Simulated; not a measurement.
A structure of Y-slab on MoTe2 (a run towards one local minimum of the spacing) (MoTe2 trigonal-prismatic (1H); layers strained to one cell) off equilibrium:

```
CELL_PARAMETERS angstrom
      6.06843     0.00000     0.00000
     -3.03422     5.25542     0.00000
      0.00000     0.00000    32.95000
ATOMIC_POSITIONS crystal
  Te 0.33333 0.00000 0.27314
  Te 0.66667 0.66667 0.27314
  Te 0.00000 0.33333 0.27314
  Mo 0.33333 0.33333 0.32807
  Mo 0.66667 0.00000 0.32807
  Mo 0.00000 0.66667 0.32807
  Te 0.33333 0.00000 0.38300
  Te 0.66667 0.66667 0.38300
  Te 0.00000 0.33333 0.38300
  Y  0.33333 0.33333 0.47102
  Y  0.66667 0.00000 0.47102
  Y  0.00000 0.66667 0.47102
  Y  0.33333 0.00000 0.55630
  Y  0.66667 0.66667 0.55630
  Y  0.00000 0.33333 0.55630
  Y  0.33333 0.33333 0.64158
  Y  0.66667 0.00000 0.64158
  Y  0.00000 0.66667 0.64158
  Y  0.33333 0.00000 0.72686
  Y  0.66667 0.66667 0.72686
  Y  0.00000 0.33333 0.72686
```

The numbers are results of PBE+D3(BJ) (plane waves to 420 eV, PAW), not measurements. Spin–orbit coupling is left out; the runs are not spin-polarised. Its k-point mesh 6×6×1, Fermi–Dirac width 0.05 eV. A dipole correction is on.

Q: What forces act on the atoms (eV/Å, in the order given)?

A: 
| atom | Fx | Fy | Fz |
|---|---|---|---|
| Te1 | 0.000 | 0.000 | -0.128 |
| Te2 | 0.000 | 0.000 | -0.128 |
| Te3 | 0.000 | 0.000 | -0.128 |
| Mo4 | 0.000 | 0.000 | -0.116 |
| Mo5 | 0.000 | 0.000 | -0.116 |
| Mo6 | 0.000 | 0.000 | -0.116 |
| Te7 | 0.000 | 0.000 | 0.927 |
| Te8 | 0.000 | 0.000 | 0.927 |
| Te9 | 0.000 | 0.000 | 0.927 |
| Y10 | 0.000 | 0.000 | -0.653 |
| Y11 | 0.000 | 0.000 | -0.653 |
| Y12 | 0.000 | 0.000 | -0.653 |
| Y13 | 0.000 | 0.000 | -0.209 |
| Y14 | 0.000 | 0.000 | -0.209 |
| Y15 | 0.000 | 0.000 | -0.209 |
| Y16 | 0.000 | 0.000 | 0.161 |
| Y17 | 0.000 | 0.000 | 0.161 |
| Y18 | 0.000 | 0.000 | 0.161 |
| Y19 | 0.000 | 0.000 | 0.017 |
| Y20 | 0.000 | 0.000 | 0.017 |
| Y21 | 0.000 | 0.000 | 0.017 |
